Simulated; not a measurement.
## Short convergence ladders for Sn (Fd-3m, 2 atoms in the cell)

```xyz
2
Lattice="0.0000 3.2542 3.2542 3.2542 0.0000 3.2542 3.2542 3.2542 0.0000" Properties=species:S:1:pos:R:3 pbc="T T T"
Sn     0.0000     0.0000     0.0000
Sn     1.6271     1.6271     1.6271
```

Base method: PBE (plane waves, PAW).

Base settings: basis.ecutwfc = 420 eV; kpoints.mp_grid.grid = 7 7 7; hamiltonian.xc = pbe; hamiltonian.pseudopotentials = {kind: paw} (the program's default PAW files); scf.occupations.method = fermi_dirac; scf.occupations.width = 0.02 eV.

The count of work is k-points × plane waves × bands × iterations; it is no time. Core times come from one kind of shared machine, to one figure; runs under 30 s give none.

**Zone-centre phonons against the mesh**

In this ladder: phonons.method = dfpt.

Frequencies are those of the unrelaxed cell, without the LO-TO term of polar crystals.

Only quantities that move along the ladder and can be compared are tabulated.

```tsv
kpoints.mp_grid.grid	highest zone-centre frequency (cm⁻¹)	core time / last (rough)
3 3 3	0.0	–
4 4 4	171.4	–
5 5 5	171.6	–
6 6 6	188.1	–
8 8 8	192.0	–
10 10 10	191.4	–
13 13 13	185.5	0.3
16 16 16	185.9	0.4
20 20 20	188.6	1
```

The 0.0 at 3 3 3 is that of the acoustic modes: the optical modes have no real, non-zero frequency there, an artefact of the coarse mesh and no sign of an unstable crystal.

Coarsest kpoints.mp_grid.grid that holds the highest zone-centre frequency within 10 cm⁻¹ of the last step, with all finer ones: 6 6 6; the step before is off by 17 cm⁻¹.

Two neighbours can agree and both be off: 4 4 4 and 5 5 5 differ by 0.2 cm⁻¹ in the highest zone-centre frequency, yet lie about 17 cm⁻¹ from the last step.

**The size of a vacancy's supercell**

On Sn (Fd-3m, 4 atoms in the cell), and larger cells.

Steps: 2 x 1 x 1 supercell, one Sn atom taken out, nothing relaxed; 2 x 2 x 1 supercell, one Sn atom taken out, nothing relaxed; and so on, with the mesh thinned in proportion.

Only quantities that move along the ladder and can be compared are tabulated.

```csv
atoms,unrelaxed vacancy energy (eV),count of work / last
4,1.616,0.099
8,1.743,0.29
16,1.795,0.21
24,1.899,1.0
```

Smallest size that holds the unrelaxed vacancy energy within 0.05 eV: not settled: the last two steps still differ by 0.10 eV, over half the tolerance, so the ladder does not show it.

On the base run: the starting cell has typed, rounded lattice constants, without a prior relaxation at this level. Its lattice was rescaled by up to half a per cent.

Left out of this page: 2 runs of the series stopped by limits of time or memory.

Keys are those of the program.
